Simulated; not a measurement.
Rh on the Ru site (Rh_Ru) in hcp Ru

Calculation: PBE, PAW (plane waves to 420 eV). Cell and caveats: 48-site cell; 4×4×4 shifted k-points; start: the Ru site; energies good to tenths of an eV; the relaxation kept the symmetry of the starting site; flagged in the runs: a host that isn't quite at rest in this cell.

Neighbours after relaxation, in Å: of the Rh atom: Ru 2.67, Ru 2.67, Ru 2.67, Ru 2.67, Ru 2.67, Ru 2.67, Ru 2.73, Ru 2.73 (the shell may go on).

Formation energies E_f are those of the neutral cell. Chemical conditions: host crystal and elements as references (Δμ(Ru) = 0.00 eV, Δμ(Rh) = 0.00 eV; Rh taken from its element, since no compound that bounds it was computed at this level; only phases computed here count, gases as isolated molecules at 0 K). Reference phases: Rh: fcc Rh, Ru: hcp Ru.

| charge | moment (μB) | largest move off a lattice site (Å) | E_f, host crystal and elements as references (eV) |
|---|---|---|---|
| 0 | not spin-polarised | 0.01 | -0.03 |

Flagged in the runs: a host that isn't quite at rest in this cell.

All states together cost around 20 core-minutes (rough).
